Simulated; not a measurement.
# KF (Pm-3m, No. 221; start mp-8454; another space group than a measured phase of this formula)

Method: G0W0@PBEsol+SOC (hard PAW, contour deformation, complete-basis limit, spin–orbit shift from PBEsol).

Numerical settings: largest k mesh 10×10×10 (not extrapolated in the mesh).

Cell (relaxed with PBEsol):

```yaml
crystal:
  lattice:
    - [3.17647, 0.00000, 0.00000]
    - [0.00000, 3.17647, 0.00000]
    - [0.00000, 0.00000, 3.17647]
  atoms:
    - { symbol: K, position: [0.00000, 0.00000, 0.00000] }
    - { symbol: F, position: [0.50000, 0.50000, 0.50000] }
```

```
Property    Result
--------  --------
band gap  10.78 eV
```

Note: a quasiparticle level at a band edge is in doubt.

Static lattice: no zero-point or thermal effects.

A start named mp-… is a Materials Project structure, which can be a computed phase never made.

The program is an electronic-structure code.
